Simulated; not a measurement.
The structure below was relaxed with PBEsol, no SOC.

```
CELL_PARAMETERS angstrom
      0.00000     2.56570     2.56570
      2.56570     0.00000     2.56570
      2.56570     2.56570     0.00000
ATOMIC_POSITIONS crystal
  Zn 0.00000 0.00000 0.00000
  Ta 0.50000 0.50000 0.50000
```

Question: Find the space group and the Wyckoff positions.

Answer: Space group Fm-3m (No. 225); a = b = c = 5.1314 Å, α = β = γ = 90.00°

```csv
atom,site,symmetry,x,y,z
Zn,4a,m-3m,0.0000,0.0000,0.0000
Ta,4b,m-3m,0.5000,0.5000,0.5000
```

Question: Describe the coordination.

Answer: The crystal has 8 atoms in its conventional cell. Cell: a = 5.131 Å, b = 5.131 Å, c = 5.131 Å, α = 90.00°, β = 90.00°, γ = 90.00°. Zn sees 6 Ta at 2.566 Å (octahedral). Ta sees 6 Zn at 2.566 Å and 12 Ta at 3.628 Å. (Neighbours: up to the widest gap in distance over summed covalent radii, below 1.35, at either atom.)

A substituted structure is a hypothetical phase: it was relaxed in the symmetry of its start and not tested for stability.
